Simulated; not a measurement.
# Several settings converged on GeRh (Pnma, 8 atoms in the cell)

```
GeRh
1.0
    5.64434     0.00000     0.00000
    0.00000     3.27744     0.00000
    0.00000     0.00000     6.42521
Ge Rh
4 4
Cartesian
  4.56209   2.45808   2.80416
  1.08224   0.81936   3.62106
  3.90441   0.81936   6.01676
  1.73992   2.45808   0.40845
  5.61860   2.45808   5.11845
  0.02574   0.81936   1.30676
  2.84791   0.81936   1.90585
  2.79643   2.45808   4.51937
```

Base method: LDA (PW92), default PAW files made with PBE (plane waves).

Base settings: basis.ecutwfc = 30.9 Ry; kpoints.mp_grid.grid = 4 7 3; hamiltonian.xc = lda; hamiltonian.pseudopotentials = {kind: paw} (the program's default PAW files); scf.occupations.method = gaussian; scf.occupations.width = 0.0073 Ry.

Core times come from one kind of shared machine, to one figure; runs under 30 s give none.

**Zone-centre phonons against the cutoff**

In this ladder: phonons.method = dfpt.

The mesh stays at the base's, so the ladder's end is converged at best in this setting alone.

Frequencies are those of the unrelaxed cell, without the LO-TO term of polar crystals.

Only quantities that move along the ladder and can be compared are tabulated.

| basis.ecutwfc | highest zone-centre frequency (cm⁻¹) | lowest optical frequency (cm⁻¹) | core time / last (rough) |
|---|---|---|---|
| 15.4 Ry | 265.9 | 96.6 | 0.3 |
| 21.7 Ry | 249.2 | 90.6 | 0.4 |
| 30.9 Ry | 254.9 | 93.3 | 0.6 |
| 46.3 Ry | 254.9 | 93.3 | 1 |

Coarsest basis.ecutwfc that holds the lowest optical frequency within 1 cm⁻¹ of the last step, with all finer ones: 30.9 Ry; the step before is off by 2.8 cm⁻¹.

Coarsest basis.ecutwfc that holds the highest zone-centre frequency within 5 cm⁻¹ of the last step, with all finer ones: 30.9 Ry; the step before is off by 5.7 cm⁻¹.

**Zone-centre phonons against the mesh**

In this ladder: phonons.method = dfpt.

Frequencies are those of the unrelaxed cell, without the LO-TO term of polar crystals.

Only quantities that move along the ladder and can be compared are tabulated.

| kpoints.mp_grid.grid | highest zone-centre frequency (cm⁻¹) | lowest optical frequency (cm⁻¹) | core time / last (rough) |
|---|---|---|---|
| 2 3 2 | 268.3 | 89.4 | 0.05 |
| 3 5 3 | 256.9 | 94.7 | 0.09 |
| 5 8 4 | 257.8 | 91.0 | 0.3 |
| 6 10 5 | 255.8 | 91.2 | 1 |

Coarsest kpoints.mp_grid.grid that holds the lowest optical frequency within 1 cm⁻¹ of the last step, with all finer ones: 5 8 4, at about 0.3 of the last step's time; the step before is off by 3.5 cm⁻¹.

Coarsest kpoints.mp_grid.grid that holds the highest zone-centre frequency within 10 cm⁻¹ of the last step, with all finer ones: 3 5 3, at about 0.09 of the last step's time; the step before is off by 13 cm⁻¹.

**The force threshold of a relaxation**

On GeRh (Pm, 8 atoms in the cell): one atom moved by 0.15 angstrom.

In this ladder: relax = atoms.

The mesh stays at the base's, so the ladder's end is converged at best in this setting alone.

Only quantities that move along the ladder and can be compared are tabulated.

| relax.f_tol | largest force left (eV/Å) | relaxation steps | core time / last (rough) |
|---|---|---|---|
| 0.2 eV/Å | 0.0159 | 3 | 0.5 |
| 0.05 eV/Å | 0.0164 | 4 | 0.6 |
| 0.02 eV/Å | 0.0168 | 4 | 0.6 |
| 0.005 eV/Å | 0.0001 | 6 | 0.9 |
| 0.001 eV/Å | 0.0001 | 7 | 1 |

Coarsest relax.f_tol that holds the largest force left within 0.01 eV/Å of the last step, with all finer ones: 0.005 eV/Å; the step before is off by 0.017 eV/Å.

On the base run: the starting cell comes from a database of computed structures (which also holds hypothetical and non-ambient phases and stackings), without a prior relaxation at this level. Its lattice was rescaled by up to half a per cent. Spin polarisation is off. In the base run, with a pressure of about -4 GPa the cell is away from its equilibrium volume at this level.

Keys are those of the program.
